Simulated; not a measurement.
# SrMoO3, element substitutions

Base system: SrMoO3 (space group I4/mcm, No. 140; a cell from a computed database, its experimental status unchecked).

```
CELL_PARAMETERS angstrom
     -2.79206     2.79206     3.95219
      2.79206    -2.79206     3.95219
      2.79206     2.79206    -3.95219
ATOMIC_POSITIONS crystal
  Sr 0.25000 0.75000 0.50000
  Sr 0.75000 0.25000 0.50000
  Mo 0.00000 0.00000 0.00000
  Mo 0.50000 0.50000 0.00000
  O  0.24015 0.25985 0.50000
  O  0.75985 0.74015 0.50000
  O  0.25985 0.75985 0.01970
  O  0.74015 0.24015 0.98030
  O  0.25000 0.25000 0.00000
  O  0.75000 0.75000 0.00000
```

Each row replaces one element on all its sites; cell and atoms are relaxed.

Level of theory: PBEsol, no spin-orbit coupling.

```csv
case,lattice parameter a,band gap,c/a ratio
base,10.552 bohr,zero,1.416
Mo → Zr,10.840 bohr,3.71 eV,1.451
O → Te,13.047 bohr,zero,1.754
O → S,12.031 bohr,zero,1.564
```

Spin-orbit coupling, missing from the scalar runs, can matter with Te. No phonon test of stability was made. As relaxed here, SrMoTe3 and SrMoS3 are hypothetical phases, not in the database extracts checked. For SrZrO3 in this form, whether it has been made was not checked. No Hubbard U is applied, and correlation can decide whether such a compound is a metal. All final runs are without spin polarisation. SrMoTe3 changed shape or symmetry markedly on relaxing and may have left the parent's structure type. SrMoTe3 and SrMoS3 have a high density of states at the Fermi level and may be magnetic at this level. The zero or small gap of SrMoTe3 can change with the level of theory.
